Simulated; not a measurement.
## InF3 (R-3c, No. 167; structure not from a measured cell)

Level of theory: PBE (plane waves, PAW).

Settings: plane-wave cutoff 500 eV, scalar-relativistic PAW data made under PBE.

Cell: relaxed at this level.

For InF3 (R-3c, No. 167; structure not from a measured cell), the volume per atom comes out as 16.42 Å³/atom. The lattice constant a is 5.589 Å. The c axis length is 14.567 Å.

Note: the relaxation could not lower the start's symmetry, so the cell can be a saddle point above a distorted one.

Spin–orbit coupling is not included.

The computed numbers hold no vibrational or temperature effects.

Cost on a shared machine: about 6 core-minutes (a rough figure).
